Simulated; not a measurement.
Cubic (zincblende) BN under load, which lowers its space group to R3m, PBE, rigid bands. Condition of this run: biaxial stress in (111) of 9 GPa (compression positive) (the target of the relaxation). Band gap 4.47 eV, N_c = 2.16e19 cm⁻³ and N_v = 5.56e19 cm⁻³ at 300 K, conductivity masses of 0.389 mₑ (electrons) and 0.697 mₑ (holes). Take k_BT = 0.02585 eV.

Find the intrinsic carrier density and the intrinsic Fermi level.

n_i = √(N_c N_v) exp(−E_g/2k_BT) = 9.8e-19 cm⁻³. The level lies (k_BT/2) ln(N_v/N_c) = 12 meV from mid-gap (positive towards the conduction band). Each 0.1 eV added to the gap lowers n_i by a factor of 6.9.

A film of it is 3 nm thick. Estimate the confinement energies in an infinite well.

ħ²π²/(2m t²) = 0.376 eV·nm²/(m/mₑ × t²) gives 107 meV for electrons and 59.9 meV for holes, so the gap would widen to about 4.64 eV. Finite barriers and nonparabolic bands lower this, and with several valleys or bands the heaviest mass along the normal sets the lowest level, not this average.

What thermal injection velocity √(2k_BT/πm) limits a ballistic channel?

8.63e6 cm/s for electrons and 6.44e6 cm/s for holes, a ratio of √(m_h/m_e) = 1.34, for dilute carriers.

Rigid bands with the computed gap, which PBE puts too low, so the true n_i is far smaller still; masses take one relaxation time for all states. Spin-orbit coupling is left out. Geometry: cell and atoms relaxed with PBEsol.
